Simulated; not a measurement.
A self-consistent single point of LiCrS2 (P3m1, 4 atoms in the cell) with the unnamed code.

Computed with LDA (PW92), default PAW files made with PBE (plane waves; the unnamed code).

The change in words: lattice scaled by 0.98; kpoints.mp_grid.grid: 8 8 4 → 7 7 4. Reference geometry:
```yaml
crystal:
  lattice:
    - [3.48382, 0.00000, 0.00000]
    - [-1.74191, 3.01708, 0.00000]
    - [0.00000, 0.00000, 5.95347]
  atoms:
    - { symbol: Li, position: [0.00000, 0.00000, 0.50840] }
    - { symbol: Cr, position: [0.00000, 0.00000, 0.00000], spin: 3.0 }
    - { symbol: S, position: [0.66667, 0.33333, 0.77636] }
    - { symbol: S, position: [0.33333, 0.66667, 0.22364] }
```
(The spins are starting values, not results.)

Reference input (self-consistent single point, DFT, LDA (PW92), plane waves, default PAW files made with PBE): basis.ecutwfc = 420 eV; kpoints.mp_grid.grid = 8 8 4; hamiltonian.xc = lda; hamiltonian.pseudopotentials = {kind: paw} (the program's default PAW files); magnetization.spin_polarized = true; scf.occupations.method = fermi_dirac; scf.occupations.width = 0.02 eV. This run's input differs from it in these lines:

Unnamed-code input:
```diff
@@ -3,10 +3,10 @@
   lattice:
-    - [3.48381700, 0.00000000, 0.00000000]
-    - [-1.74190900, 3.01707500, 0.00000000]
-    - [0.00000000, 0.00000000, 5.95346600]
+    - [3.41414100, 0.00000000, 0.00000000]
+    - [-1.70707100, 2.95673400, 0.00000000]
+    - [0.00000000, 0.00000000, 5.83439700]
   atoms:
-    - { symbol: Li, position_ang: [0.00000000, 0.00000000, 3.02673021] }
+    - { symbol: Li, position_ang: [0.00000000, 0.00000000, 2.96619577] }
     - { symbol: Cr, position_ang: [0.00000000, 0.00000000, 0.00000000], spin: 3.0 }
-    - { symbol: S, position_ang: [1.74191008, 1.00569066, 4.62203286] }
-    - { symbol: S, position_ang: [-0.00000208, 2.01138434, 1.33143314] }
+    - { symbol: S, position_ang: [1.70707204, 0.98557701, 4.52959245] }
+    - { symbol: S, position_ang: [-0.00000204, 1.97115699, 1.30480455] }
 basis:
@@ -14,3 +14,3 @@
 kpoints:
-  mp_grid: { grid: [8, 8, 4] }
+  mp_grid: { grid: [7, 7, 4] }
 hamiltonian:
```

Output, abridged:

```
SCF iter   1: F=—  HF=-5268.222206 eV  |F-HF|=—  |Δ(HF+E_count)|=         —  Δρ=3.13e-2 (↑3.13e-2 ↓2.68e-2)  dr2=1.54e0  dr2_m=1.36e-1  M=2.883 μB ∫|m|=2.939 μB  β_m=0.30  ethr=3.10e-3  ⟨swp⟩=5.0  Hψ=4951  notcnv=0
Mixer restart at iter 1: flushing history
all-band conjugate gradients solve this SCF's bands
preconditioner: auto → Kerker (q_TF=auto, 2.424 Å⁻¹)
spin=Collinear: Kerker preconditioning applied to the charge; magnetization (m = ρ↑ − ρ↓) channel mixes plain (no charge-response kernel on spin).
   [... lines left out ...]
SCF iter  10: F=—  HF=-5267.666534 eV  |F-HF|=—  |Δ(HF+E_count)|=   3.51e-8  Δρ=1.69e-6 (↑1.54e-6 ↓1.69e-6)  dr2=1.85e-8  dr2_m=6.98e-11  M=2.996 μB ∫|m|=3.124 μB  β_m=1.00  ethr=1.12e-9  ⟨swp⟩=1.6  Hψ=1270  notcnv=0  defer=55
SCF iter  11: F=-5267.666534 eV  HF=-5267.666534 eV  |F-HF|=7.05e-10  |Δ(HF+E_count)|=   3.97e-9  Δρ=6.09e-7 (↑6.09e-7 ↓4.54e-7)  dr2=1.01e-9  dr2_m=2.14e-11  M=2.996 μB ∫|m|=3.124 μB  ethr=6.38e-11  ⟨swp⟩=4.4  Hψ=3887  notcnv=0
SCF 1 converged in 11 iterations: F = -5267.666534 eV  dr2 = 1.01e-9
Magnetization: 2.9961 μB (15.9981 up, 13.0019 down)
Absolute magnetization: 3.1236 μB (∫|ρ↑−ρ↓|, with the PAW one-centre terms)
Spin contamination: 0.0457 ħ² per cell (⟨S²⟩ above its minimum at these occupations)
Per-site moments (μB) at R_I (Å): [(0.00535400609284311, 1.0378014389996644), (2.577681025027818, 0.9751040518600981), (0.0014189714176387261, 0.9751040518600981), (-0.002463596612336811, 0.9751040518600981)]
Free energy (F): -5267.666534 eV
Internal energy: -5267.666230 eV  (E = F + TS)
E sigma→0 (E₀):  -5267.666382 eV
Entropy (-TS):   -0.000304 eV (-0.076 meV/atom)
Fermi energy:    8.853137 eV
--- Forces (eV/Å), atoms counted from 1 ---
  atom   1  Li     0.00000000    -0.00000000    -0.13825585
  atom   2  Cr    -0.00000000     0.00000000     0.12858147
   [... lines left out ...]
  atom   4  S     -0.00000000     0.00000000    -0.03937535
--- Stress (GPa, compression-positive) ---
       -0.083541      -0.000000       0.000000
        0.000000      -0.083541       0.000000
        0.000000       0.000000      -0.958081
  P = ⅓ Tr σ = -0.3751 GPa (-3.751 kbar)
  The stress holds the Pulay correction. Without it, at fixed plane waves, as pw.x and ABINIT print it: P = -0.4202 GPa
```

The run converged in 11 iterations. Against the reference run the free energy falls by 17.9 meV/atom, the pressure goes from -5.72 to -0.38 GPa, the largest force goes from 0.462 to 0.138 eV/Å and the size of the net moment stays at 0.75 μB/atom.

The starting cell comes from a database of computed structures (which also holds hypothetical and non-ambient phases and stackings), without a prior relaxation at this level. Its lattice was rescaled by up to half a per cent. One atom was moved a little off its site on purpose. For this run, on top of that: lattice scaled by 0.98. With one magnetic atom in the cell only a parallel order is possible. The unnamed code's pressure includes its estimate of the finite-basis (Pulay) stress.
